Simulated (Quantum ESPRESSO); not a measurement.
A relaxation of the atoms of hcp Sc (2 atoms in the cell) with Quantum ESPRESSO, at a fixed cell. One atom starts displaced along c, which lowers the symmetry from P6_3/mmc to P-3m1.

Method of the run: PBE, SSSP 1.1.2 efficiency (PBE) pseudopotentials (plane waves; Quantum ESPRESSO).

Input as run:

```fortran
&CONTROL
   calculation = 'relax'
   prefix = 'run'
   outdir = './tmp/'
   pseudo_dir = './'
   forc_conv_thr = 7.8e-03
/
&SYSTEM
   ibrav = 0
   nat = 2
   ntyp = 1
   ecutwfc = 60
   occupations = 'smearing'
   smearing = 'fd'
   degauss = 0.0073499
/
&ELECTRONS
   conv_thr = 1.0e-11
/
&IONS
/
ATOMIC_SPECIES
Sc    44.9559  Sc_ONCV_PBE-1.0.oncvpsp.upf
ATOMIC_POSITIONS {crystal}
Sc    0.3333333333    0.6666666667    0.2783780000
Sc    0.6666666667    0.3333333333    0.7500000000
K_POINTS {automatic}
9 9 5  0 0 0
CELL_PARAMETERS {angstrom}
   1.6599650812    -2.8751438594     0.0000000000
   1.6599650812     2.8751438594     0.0000000000
   0.0000000000     0.0000000000     5.2858100000
```

The program printed (abridged):

```
     Self-consistent Calculation

     iteration #  1     ecut=    60.00 Ry     beta= 0.70

     Threshold (ethr) on eigenvalues was too large:
     Diagonalizing with lowered threshold

     total energy              =    -183.71802487 Ry
     estimated scf accuracy    <       0.03654439 Ry

     iteration #  2     ecut=    60.00 Ry     beta= 0.70

     total energy              =    -183.72149636 Ry
     estimated scf accuracy    <       0.04104691 Ry

     iteration #  3     ecut=    60.00 Ry     beta= 0.70

     total energy              =    -183.73056681 Ry
     estimated scf accuracy    <       0.00361667 Ry

   [... 10 blocks of this kind left out ...]

     iteration # 14     ecut=    60.00 Ry     beta= 0.70

     total energy              =    -183.73131521 Ry
     estimated scf accuracy    <          1.7E-11 Ry

     iteration # 15     ecut=    60.00 Ry     beta= 0.70
     End of self-consistent calculation

     the Fermi energy is     9.1764 ev

!    total energy              =    -183.73131521 Ry
     estimated scf accuracy    <          8.0E-13 Ry
     smearing contrib. (-TS)   =      -0.00976076 Ry
     internal energy E=F+TS    =    -183.72155445 Ry

     convergence has been achieved in  15 iterations

     Forces acting on atoms (cartesian axes, Ry/au):

     atom    1 type  1   force =     0.00000000    0.00000000   -0.02055304
     atom    2 type  1   force =     0.00000000    0.00000000    0.02055304

     Total force =     0.029066     Total SCF correction =     0.000001

     BFGS Geometry Optimization
     Energy error            =      8.4E-04 Ry
     Gradient error          =      2.1E-02 Ry/Bohr

     number of scf cycles    =   1
     number of bfgs steps    =   0

   [... lines left out ...]
     the Fermi energy is     9.1875 ev
!    total energy              =    -183.73419721 Ry
     Total force =     0.000014     Total SCF correction =     0.000001
     bfgs converged in   6 scf cycles and   5 bfgs steps
   [... lines left out ...]
     (criteria: energy <  1.0E-04 Ry, force <  7.8E-03 Ry/Bohr)

     End of BFGS Geometry Optimization

     Final energy             =    -183.7341972140 Ry

     File ./tmp/run.bfgs deleted, as requested
Begin final coordinates

ATOMIC_POSITIONS (crystal)
Sc               0.3333333333        0.6666666667        0.2641961840
Sc               0.6666666667        0.3333333333        0.7641818160
End final coordinates

   JOB DONE.
```

The run converged.  The full log also holds: “WARNING: bfgs curvature condition failed, Theta= 0.941”.

Summary of the result:
| Item | Result |
|---|---|
| Free energy E − TS | -2499.8311 eV |
| Fermi level (on the code's own zero) | 9.19 eV |
| Relaxation steps | 5 |

The starting cell has typed, rounded lattice constants, without a prior relaxation at this level. Its lattice was rescaled by up to half a per cent. For this run, on top of that: one atom moved by 0.15 angstrom. The relaxation brings the atoms back to the hcp arrangement, half a cell apart along c, to within the force threshold.

Cost on one core of a shared machine: roughly 2 min.
